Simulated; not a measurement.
Step by step: formation energy of SrLiH3 (cubic perovskite, Pm-3m) from the elements

Consider the formation energy of SrLiH3 (cubic perovskite, Pm-3m) from the elements. Reaction: Sr (fcc) + Li (bcc) + 3/2 H2 (gas) → SrLiH3 (cubic perovskite). A negative value means that the right-hand side lies lower. The value is per atom of the solid.

SrLiH3 (cubic perovskite, Pm-3m), 5 atoms in the cell; this is a structure built by hand that this text hasn't matched to a measured one. Conventional cell: a = 3.804 Å, b = 3.804 Å, c = 3.804 Å, α = 90.00°, β = 90.00°, γ = 90.00°.

The program with PAW potentials; structures come from PBE relaxations, nuclei static, no net charge. The program runs with its default PAW set. Other levels take these structures. The lattices are those relaxed with PBE, so at other levels the solids can be strained. A dispersion term (D3(BJ), or D4 for r2SCAN) was computed beside these levels and is taken off wherever the name lacks it.

Total energies of the cells in eV, at zero smearing width. They compare only within one column; the weights balance every element.

| cell | atoms | weight | r2SCAN |
|---|---|---|---|
| SrLiH3 (cubic perovskite) | 5 | +1 | -3811.12673 |
| Sr (fcc) | 1 | −1 | -3555.11296 |
| Li (bcc) | 1 | −1 | -205.13307 |
| H2 (gas) | 2 | −3/2 | -31.88989 |

r2SCAN: (-3811.12673) − (-3555.11296) − (-205.13307) − 3/2 × (-31.88989) = -3.046 eV; dividing by 5 atoms gives -0.61 eV/atom.

What follows from the r2SCAN value: A formula unit of SrLiH3 has 5 atoms, so it forms with -0.6092 × 5 = -3.046 eV, or -293.9 kJ/mol at 96.485 kJ/mol per eV.
